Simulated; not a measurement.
BaO under a change: biaxial strain +1.34 %, plane normal [110], relaxed out of plane

Base system: BaO in the rock salt structure (space group Fm-3m, No. 225; a = 5.5734 Å). Axes: x, y, z lie along the cube axes.

Modification: tensile biaxial strain of 1.34 % in the plane normal to [110], as in epitaxy on a mismatched substrate; the out-of-plane cell vector and the atoms relax.

Level of theory: Kohn–Sham DFT with the PBE functional, run with PAW and 420 eV plane waves, no SOC. k-mesh 10×10×10 (Γ-centred); smearing 0.05 eV (Fermi–Dirac).

```tsv
quantity	base	changed	shift
volume per atom	21.64 Å³	22.00 Å³	+0.36 Å³
space group	Fm-3m (No. 225)	Immm (No. 71)	–
shortest interatomic distance	2.787 Å	2.792 Å	+0.005 Å
energy relative to the base (free energy F)	0 meV/atom	+3.0 meV/atom	+3.0 meV/atom
pressure (mean of the normal stresses, compression positive)	0.01 GPa	-1.10 GPa	-1.103 GPa
band gap	2.10 eV	2.12 eV	+0.02 eV
gap character	–	direct at T	–
electron mass	1.2 mₑ along k, 0.40 mₑ across (at X)	1.2 mₑ along k, 0.40 mₑ across (at T)	–
out-of-plane strain	–	-1.00 %	–
ratio −ε⊥/ε∥	–	0.74	–
mean in-plane stress (compression positive)	–	-1.6 GPa	–
```

Final structure (turned so that z lies along the plane normal):

```xyz
2
Lattice="0.0000 0.0000 -3.9017 -1.9969 2.8241 -1.9509 1.9969 2.8241 -1.9509" Properties=species:S:1:pos:R:3 pbc="T T T"
Ba     0.0000     2.8241    -3.9017
O     -1.9969     2.8241    -1.9509
```

A biaxial case was relaxed in a doubled cell and then solved in the primitive one. Effective masses come from finite differences of ±0.01 Å⁻¹. Along k means along the line from Γ to the band edge. Stability against distortions was not tested. Labels are those of the standard path for the cell's own space group.
